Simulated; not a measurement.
**BiOF (P4/nmm, No. 129)**

These are r²SCAN+SOC (plane waves, PAW) values and carry that method's errors.

Run with plane-wave cutoff 560 eV, 10×10×6 k mesh (along the axes of the cell as run), Fermi–Dirac smearing 0.01 eV, PAW data made under PBE.

Cell (measured lattice):

```
BiFO
1.0
    3.75600     0.00000     0.00000
    0.00000     3.75600     0.00000
    0.00000     0.00000     6.23400
Bi F O
2 2 2
Direct
  0.00000   0.50000   0.20770
  0.50000   0.00000   0.79230
  0.00000   0.50000   0.65240
  0.50000   0.00000   0.34760
  0.00000   0.00000   0.00000
  0.50000   0.50000   0.00000
```

For BiOF (P4/nmm, No. 129), the band gap is 3.26 eV (direct) and the Γ–Γ gap is 4.31 eV.

Note: cell and atoms aren't relaxed at this level (largest force component 0.07 eV/Å, pressure -1.1 GPa).

Static lattice: no zero-point or thermal effects.
